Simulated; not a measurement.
MoSe2, response to strain

The reference is MoSe$_{2}$ in the 2H-MoS2 type structure (space group P6_3/mmc, No. 194; layered, stacked along the Cartesian z axis).

```
MoSe2
1.0
    3.22765     0.00000     0.00000
   -1.61383     2.79523     0.00000
    0.00000     0.00000    12.34574
Mo Se
2 4
Direct
  0.33333   0.66667   0.25000
  0.66667   0.33333   0.75000
  0.33333   0.66667   0.61469
  0.66667   0.33333   0.11469
  0.66667   0.33333   0.38531
  0.33333   0.66667   0.88531
```

Cartesian axes are those of the cell as printed.

Strains are applied to the cell and any free atomic positions relax; under biaxial strain the out-of-plane vector relaxes too.

Levels (PAW, earlier PAW set): PBEsol-D3(BJ) (420 eV, spin-orbit coupling left out); r2SCAN (500 eV, spin-orbit coupling left out); HSE06 (420 eV, no spin-orbit coupling); PBEsol+SOC (420 eV, noncollinear with spin-orbit coupling).

Band gaps by level, all at the geometries relaxed with PBEsol-D3(BJ):

| case | PBEsol-D3(BJ) | r2SCAN | HSE06 | PBEsol+SOC |
|---|---|---|---|---|
| base | 0.54 eV | 0.69 eV | 1.02 eV | 0.53 eV |
| biaxial strain −2.23 %, plane normal [001], relaxed out of plane | 0.60 eV | 0.76 eV | 1.09 eV | 0.59 eV |
| biaxial strain −1.00 %, plane normal [001], relaxed out of plane | 0.56 eV | 0.72 eV | 1.05 eV | 0.55 eV |
| biaxial strain +2.14 %, plane normal [001], relaxed out of plane | 0.51 eV | 0.65 eV | 0.99 eV | 0.50 eV |

Single points use the geometry relaxed with PBEsol-D3(BJ). HSE06 gaps are upper bounds (no full band path). The spin-orbit shifts are approximate. No phonon test of stability was made.
